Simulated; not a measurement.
Cell and atoms of amorphous B40C8H12:

```xyz
60
Lattice="7.9301 0.0000 0.0000 0.0000 7.9301 0.0000 0.0000 0.0000 7.9301" Properties=species:S:1:pos:R:3 pbc="T T T"
B      6.2863     7.2123     3.1199
B      0.9395     3.3454     5.5122
B      0.5618     4.5942     3.0454
B      6.6802     6.8697     4.7121
B      1.9074     6.8793     2.4171
B      2.5556     2.9134     7.8028
B      2.6182     2.9580     6.0445
B      2.6043     7.9058     1.0406
B      5.0730     7.6670     4.5948
B      5.8697     4.1743     4.4897
B      3.2005     5.5716     2.0377
B      0.0552     0.9455     7.1593
B      6.2165     2.3578     4.9253
B      4.2808     3.8104     3.9155
B      4.9678     4.6742     7.0299
B      5.9016     6.7844     6.2161
B      7.8151     0.0522     3.9889
B      2.6444     1.3155     7.0952
B      6.9840     5.3627     5.5188
B      0.4148     6.0985     4.4439
B      1.9452     5.6098     6.9628
B      1.9201     7.1916     7.1614
B      2.0111     2.3231     4.3995
B      0.7911     5.1190     5.8374
B      5.7223     4.3176     2.7494
B      3.2321     4.3680     6.9881
B      2.1786     4.5282     0.4056
B      0.0331     2.0284     4.5183
B      4.8161     1.4503     4.7256
B      1.1021     7.0070     0.8136
B      4.6134     7.3811     2.9671
B      1.3578     0.7030     4.8293
B      7.6920     4.0428     6.6860
B      6.8289     5.4549     3.5968
B      7.3973     2.3485     6.2304
B      4.3140     3.8288     5.6574
B      6.0994     3.6403     6.0816
B      6.8502     0.3234     1.8382
B      1.4793     5.3203     1.7363
B      6.3741     7.6713     7.6168
C      3.6397     2.5184     4.7126
C      4.1288     4.4176     2.5112
C      0.8431     3.2666     3.8313
C      1.2642     7.3186     3.7782
C      2.8403     1.6147     0.9116
C      1.3908     0.4939     6.4600
C      3.5370     7.1044     1.9525
C      7.6780     7.8303     0.5557
H      4.1055     6.8933     4.2690
H      3.7588     0.9444     6.8295
H      3.8514     3.5657     1.8855
H      3.8820     1.7242     1.2328
H      7.7246     4.1715     7.8743
H      5.3863     4.7923     0.2057
H      4.8570     6.0659     6.4796
H      1.3944     3.3994     0.2114
H      2.1348     1.9555     1.6908
H      5.4279     0.3468     0.1578
H      6.3206     3.5093     2.0917
H      6.4276     1.4472     1.9178
```

These are PBE, scalar-relativistic without spin-orbit coupling (plane waves to 420 eV, PAW) values and carry that method's errors.

It comes from a melt-quench run on a machine-learned potential (CHGNet), relaxed afterwards by DFT. The hot cell started wider than the set density and was brought back towards it in steps. It is the lowest in DFT energy of 2 quenches. It is a model cell: composition and starting density were chosen by hand, and all elements were melted together. No dispersion term was used. Its density started from a set value of 1.80 and ended at 1.80 g/cm³. Cooling (nominally 730 K/ps over its main leg) ran many orders faster than in experiment, which tends to leave more defects and strain. Values belong to this one cell and scatter from quench to quench. The volume was held where the preparation left it, at a PBE pressure of -3.8 GPa (tension). Stress components on the final sampling reach 6.6 GPa. On a 2×2×2 Γ-centred mesh force components of up to 0.22 eV/Å stay, since the relaxation ran on one k-point at (1/4, 1/4, 1/4).

Bonds are counted up to B-B 2.08 Å, B-C 1.94 Å, B-H 1.42 Å, C-C 1.82 Å, C-H 1.32 Å, H-H 0.90 Å.

Problem. Give the coordination numbers, mean bond lengths and angles.

Solution. 
| Item | Value |
|---|---|
| Mean coordination of B | 5.42 (3 with 3, 7 with 4, 11 with 5, 9 with 6, 9 with 7, 1 with 8) |
| Mean coordination of C | 4.25 (6 with 4, 2 with 5) |
| Mean coordination of H | 1.08 (11 with 1, 1 with 2) |
| Mean B-B bond | 1.825 Å (spread 0.103 Å, 88 counted) |
| Mean B-C bond | 1.623 Å (spread 0.071 Å, 31 counted) |
| Mean B-H bond | 1.248 Å (spread 0.063 Å, 10 counted) |
| Mean C-H bond | 1.098 Å (spread 0.005 Å, 3 counted) |
| Bond angle at B | mean 99.6°, spread 30.7° |
| Bond angle at C | mean 105.1°, spread 23.4° |
